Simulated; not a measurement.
The structure below was relaxed with PBEsol-D3(BJ) (PAW, no spin-orbit coupling).

```
CELL_PARAMETERS angstrom
      3.55930     0.00000     0.00000
     -1.77965     3.08244     0.00000
      0.00000     0.00000     4.38474
ATOMIC_POSITIONS crystal
  Pt 0.00000 0.00000 0.00000
  S  0.66667 0.33333 0.27118
  S  0.33333 0.66667 0.72882
```

**Question.** Find the space group and the Wyckoff positions.

**Answer.** Space group P-3m1 (No. 164); a = b = 3.559 Å, c = 4.385 Å, α = β = 90.00°, γ = 120.00°

```csv
atom,site,symmetry,x,y,z
Pt,1a,-3m.,0.0000,0.0000,0.0000
S,2d,3m.,0.6667,0.3333,0.2712
```

**Question.** Describe the coordination.

**Answer.** The crystal has 3 atoms in its conventional cell. Lattice parameters: a = b = 3.5593 Å, c = 4.3847 Å, α = β = 90.00°, γ = 120.00°. Pt has 6 S at 2.374 Å (octahedral). S is surrounded by 3 Pt at 2.374 Å (trigonal pyramidal). (Neighbours: up to the widest gap in distance over summed covalent radii, below 1.35, at either atom; cation-cation and far metal-metal contacts left out.)

The layers lie much closer together here than in real PtS2: this level gives far too short a c axis, while a is close to the measured one. No phonon test of stability was made. The final runs are not spin-polarised. The cell was made from PtSe2 by this change: Se → S.
